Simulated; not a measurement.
Results of PBEsol (plane waves, PAW) for AgGaS2 (I-42d, No. 122, 8 atoms in the cell; start mp-556916).

Numerical settings: plane-wave cutoff 520 eV, 8×8×6 k mesh (along the axes of the cell as run), Fermi–Dirac smearing 0.01 eV, no spin polarisation, scalar-relativistic PAW data made under PBE.

Cell (relaxed at this level):

```yaml
crystal:
  lattice:
    - [3.99626, -3.99647, -0.03185]
    - [3.99626, 3.99647, -0.03185]
    - [-3.95436, 0.00000, 5.28151]
  atoms:
    - { symbol: Ga, position: [0.61952, 0.36949, 0.00626] }
    - { symbol: Ga, position: [0.36949, 0.61952, 0.50626] }
    - { symbol: Ag, position: [0.11950, 0.86949, 0.00622] }
    - { symbol: Ag, position: [0.86949, 0.11950, 0.50622] }
    - { symbol: S, position: [0.49448, 0.27624, 0.25626] }
    - { symbol: S, position: [0.27624, 0.49448, 0.75626] }
    - { symbol: S, position: [0.71279, 0.99451, 0.75625] }
    - { symbol: S, position: [0.99451, 0.71279, 0.25625] }
```

### Question
Give the computed band gap and bulk modulus B0.

### Answer

- band gap = 0.93 eV (on the SCF k mesh)
- bulk modulus B0 = 72.5 GPa

Note: the relaxation could not lower the start's symmetry, so the cell can be a saddle point above a distorted one; the bulk modulus is −V dP/dV from two relaxed cells at ±2 % in volume.

Spin–orbit coupling is not included.

The computed numbers hold no vibrational or temperature effects.

The result took roughly 18 core-minutes.

A start named mp-… is a Materials Project structure, which need not be a measured phase.
